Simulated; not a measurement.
Step by step: formation energy of SiC (Pm-3n) from the elements

Consider the formation energy of SiC (Pm-3n) from the elements. Reaction: C (graphite) + Si (diamond) → SiC (Pm-3n). A negative value means that the right-hand side lies lower. The value is per atom of the solid.

SiC (Pm-3n), 12 atoms in the cell; this is a structure built by hand that this text hasn't matched to a measured one. Conventional cell: a = b = c = 5.3236 Å, α = β = γ = 90.00°.

Setting: static, neutral cells (PAW) whose structures rest at the PBE+D3(BJ) level. The program runs with its PAW set soft_1. Other levels take these structures. The lattices are those relaxed with PBE+D3(BJ), so at other levels the solids can be strained, which adds to the spread. A dispersion term (D3(BJ), or D4 for r2SCAN) was computed beside these levels and is taken off wherever the name lacks it. Space groups of crystals are read within 0.01 Å.

Total energies of the cells in eV, at zero smearing width. They compare only within one column; the weights balance every element.

```tsv
cell	atoms	weight	PBE	LDA
SiC (Pm-3n)	12	+1	-5320.26945	-5109.95373
C (graphite)	4	−3/2	-1003.71747	-971.92984
Si (diamond)	2	−3	-1271.61463	-1217.29868
```

PBE: (-5320.26945) − 3/2 × (-1003.71747) − 3 × (-1271.61463) = 0.151 eV; dividing by 12 atoms gives 0.01 eV/atom.

LDA: (-5109.95373) − 3/2 × (-971.92984) − 3 × (-1217.29868) = -0.163 eV; dividing by 12 atoms gives -0.01 eV/atom.

What follows from the PBE value: A formula unit of SiC has 2 atoms, so it forms with 0.0126 × 2 = 0.025 eV, or 2.4 kJ/mol at 96.485 kJ/mol per eV.
